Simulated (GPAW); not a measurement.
```xyz
4
Lattice="0.0000 3.2546 3.2546 3.2546 0.0000 3.2546 3.2546 3.2546 0.0000" Properties=species:S:1:pos:R:3 pbc="T T T"
Ti     4.8820     4.8820     4.8820
Ti     1.6273     1.6273     1.6273
Ti     0.0000     0.0000     0.0000
In     3.2546     3.2546     3.2546
```
Moments meant for the start (each program seeds them in its own way; μB, in the order of the atoms Ti Ti Ti In): 0.0 0.0 1.0 0.0.

Method: PBEsol, GPAW PAW datasets PBEsol (made by gpaw-setup) (plane waves; GPAW).

The set-up and first iterations of a GPAW log for Ti3In (Fm-3m, 4 atoms in the cell):

```
Input parameters:
  convergence: {density: 1e-05}
  kpts: {gamma: True,
         size: (8, 8, 8)}
  maxiter: 120
  mode: {ecut: 850.0,
         name: pw}
  nbands: -10
  occupations: {fixmagmom: False,
                name: fermi-dirac,
                width: 0.1}
  spinpol: True
  symmetry: {symmorphic: False,
             tolerance: 0.0005}
  xc: PBEsol

species:
  Ti:
    name: Titanium
    Z: 22.0
    valence: 12
    core: 10
    charge: 0.0
    file: Ti.PBEsol.gz

    # Using partial waves for Ti as LCAO basis

  In:
    name: Indium
    Z: 49.0
    valence: 13
    core: 36
    charge: 0.0
    file: In.PBEsol.gz

    # Using partial waves for In as LCAO basis

Reference energy: -229495.852166  # eV

Spin-polarized calculation.
Initial magnetic moment: 1.000000

Convergence criteria:
 Maximum [total energy] change in last 3 cyles: 0.0005 eV / valence electron
 Maximum integral of absolute [dens]ity change: 1e-05 electrons / valence electron
   [... lines left out ...]

Eigensolver

Densities:
  Coarse grid: 32*32*32 grid
  Fine grid: 64*64*64 grid
  Total Charge: 0.000000

Density mixing:
  Method: difference
  Backend: pulay
  Linear mixing parameter: 0.05
  old densities: 5
  Damping of long wavelength oscillations: 50

Hamiltonian:
  XC and Coulomb potentials evaluated on a 64*64*64 grid
  External potential:
    NoExternalPotential

XC parameters: PBEsol with 2 nearest neighbor stencil

Number of atoms: 4
Number of atomic orbitals: 48
Number of bands in calculation: 35
Number of valence electrons: 49
Bands to converge: occupied

Density initialized from atomic densities
  35 bands from LCAO basis set

Atomic positions and initial magnetic moments

Positions:
   0 Ti     4.881958    4.881958    4.881958    ( 0.0000,  0.0000,  0.0000)
   1 Ti     1.627320    1.627320    1.627320    ( 0.0000,  0.0000,  0.0000)
   2 Ti     0.000000    0.000000    0.000000    ( 0.0000,  0.0000,  1.0000)
   3 In     3.254639    3.254639    3.254639    ( 0.0000,  0.0000,  0.0000)

Unit cell:
           periodic     x           y           z      points  spacing
  1. axis:    yes    0.000000    3.254639    3.254639    32     0.1174
  2. axis:    yes    3.254639    0.000000    3.254639    32     0.1174
  3. axis:    yes    3.254639    3.254639    0.000000    32     0.1174

  Lengths:   4.602755   4.602755   4.602755
  Angles:   60.000000  60.000000  60.000000

Effective grid spacing dv^(1/3) = 0.1281
     iter     time        total  log10-change:  magmom
                         energy   eigst   dens
iter:   1 --:--:--   -25.761091                   +1.0039
iter:   2 --:--:--   -25.685180   -1.09  -1.42    +0.9788
iter:   3 --:--:--   -25.415445   -1.71  -1.45    +1.0563
iter:   4 --:--:--   -25.137685   -1.13  -1.55    +1.1273
iter:   5 --:--:--   -25.413968   -1.03  -1.95    +1.1956
iter:   6 --:--:--   -25.166039   -1.39  -1.89    +1.1817
iter:   7 --:--:--   -25.148638   -2.30  -2.23    +1.2085
iter:   8 --:--:--   -25.151304c  -2.86  -2.60    +1.2170
iter:   9 --:--:--   -25.145838c  -3.04  -2.63    +1.2175
iter:  10 --:--:--   -25.144776c  -3.55  -2.95    +1.2458
iter:  11 --:--:--   -25.146729c  -4.35  -3.36    +1.2452
iter:  12 --:--:--   -25.147082c  -3.90  -3.26    +1.2786
```

Question: How does the run end?

Answer: The run converged in 27 iterations. Convergence of the loop says nothing yet on basis, mesh or lower states. It ends on: free energy E − TS (from the program's reference atoms) -25.2394 eV; Fermi level (on the code's own zero) 9.10 eV; pressure 1.86 GPa; size of the cell's spin moment 1.44 μB; site moments (μB, in the program's spheres or projections) Ti 0.13, Ti 0.13, Ti 0.63, In -0.01. The log goes on:

```
   [... 10 lines left out ...]
iter:  23 --:--:--   -25.150459c  -5.90  -4.45    +1.4411
iter:  24 --:--:--   -25.150471c  -6.53  -4.70    +1.4423
iter:  25 --:--:--   -25.150483c  -7.16  -4.66    +1.4445
iter:  26 --:--:--   -25.150485c  -7.34  -4.89    +1.4447
iter:  27 --:--:--   -25.150486c  -8.01c -5.33c   +1.4448
Converged after 27 iterations.

Dipole moment: (-0.000000, -0.000000, -0.000000) |e|*Ang

Total magnetic moment: (0.000000, 0.000000, 1.444794)
Local magnetic moments:
   0 Ti ( 0.000000,  0.000000,  0.133010)
   1 Ti ( 0.000000,  0.000000,  0.133010)
   2 Ti ( 0.000000,  0.000000,  0.633150)
   3 In ( 0.000000,  0.000000, -0.011868)

Energy contributions relative to reference atoms: (reference = -229495.852166)

Kinetic:        +30.654145
Potential:      -25.660030
External:        +0.000000
XC:             -30.201707
Entropy (-ST):   -0.177833
Local:           +0.146022
SIC:             +0.000000
--------------------------
Free energy:    -25.239403
Extrapolated:   -25.150486

Spin contamination: 0.029205 electrons
Showing only first 2 kpts
                      Up                     Down
 Kpt  Band  Eigenvalues  Occupancy  Eigenvalues  Occupancy
  0    22      7.63848    1.00000      7.82348    1.00000
   [... lines left out ...]

Fermi level: 9.10096

No gap
No difference between direct/indirect transitions
Energy (eV): -25.150486

Forces in eV/Ang:
  0 Ti    0.00000    0.00000   -0.00000
  1 Ti   -0.00000    0.00000    0.00000
  2 Ti    0.00000   -0.00000   -0.00000
  3 In    0.00000    0.00000    0.00000

Stress tensor:
    -0.011590     0.000000     0.000000
     0.000000    -0.011590    -0.000000
     0.000000    -0.000000    -0.011590
Stress (GPa, Voigt): [-1.8569 -1.8569 -1.8569 -0.      0.      0.    ]
```

For comparison: a first run was changed to give this one (lattice scaled by 0.98), and from it to this one the free energy drops by 9.0 meV/atom, the pressure goes from -4.55 to 1.86 GPa and the size of the net moment goes from 0.43 to 0.36 μB/atom.

The starting cell comes from a database of computed structures (which also holds hypothetical and non-ambient phases and stackings), without a prior relaxation at this level. For this run, on top of that: lattice scaled by 0.98. The start puts a moment on only one of the three Ti atoms, and the run ends with all three parallel; antiparallel orders among them are possible too, and this run doesn't test them.

The run was DFT PBEsol, plane waves, GPAW PAW datasets PBEsol (made by gpaw-setup). Main settings of its input:

| key | value |
|---|---|
| spinpol | true |
| mode | pw |
| ecut | 850 eV |
| xc | PBEsol |
| kpts | 8 8 8 |
| mesh shift (steps) | 0 0 0 |
| occupations.name | fermi-dirac |
| occupations.width | 0.1 eV |
| nbands | -10 |
| convergence.density | 1e-05 e/electron |
| symmetry.symmorphic | false |
| symmetry.tolerance | 0.0005 |
